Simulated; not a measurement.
Start from Sn in the diamond structure (space group Fd-3m, No. 227; a = 6.540 Å; relaxed with 0.1 eV smearing). Axes: x, y, z lie along the cube axes.

The values are results of an electronic-structure code, PBEsol, PAW, cutoff 420 eV, no spin-orbit coupling, not measurements.

Strains are applied to the cell and any free atomic positions relax.

One change was made to it. Results:

```csv
quantity,base,after
energy relative to the base (free energy F),0 meV/atom,+4.0 meV/atom
shortest interatomic distance,2.832 Å,2.856 Å
```

### Question
Which of these changes matches the shifts?
A. uniaxial strain ε_zz = +3.00 %
B. uniaxial strain ε_zz = −2.00 %
C. uniaxial strain ε_zz = +2.50 %

### Answer
C, uniaxial strain ε_zz = +2.50 %. For comparison, the energy relative to the base in the other runs: uniaxial strain ε_zz = +3.00 % gives +5.8 meV/atom; uniaxial strain ε_zz = −2.00 % gives +2.8 meV/atom.

Stability against distortions was not tested.
